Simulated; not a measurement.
For TaSe2 (P6₃/mmc, No. 194; undistorted form, which takes a superstructure on cooling), PBE (plane waves, PAW) gives:

```
Quantity                          Result
------------------------------  --------
equilibrium lattice constant a   3.471 Å
lattice parameter c             14.313 Å
```

### Question
What does PBE-D3(BJ) (plane waves, PAW) give for the same quantities?

### Answer

- lattice constant a: 3.425 Å (drops by 1.3 %)
- lattice parameter c: 12.366 Å (falls by 14 %)

Changes are worked out from the printed values.

Unless a cell is named, each level is at its own relaxed cell (PBE 24.90, PBE-D3(BJ) 20.94 Å³/atom).

Levels without +SOC leave out spin–orbit coupling, which shifts energies and cells of such heavy elements.

The program's density-functional and Hartree–Fock values are scalar-relativistic unless marked +SOC, with PAW data made under PBE.
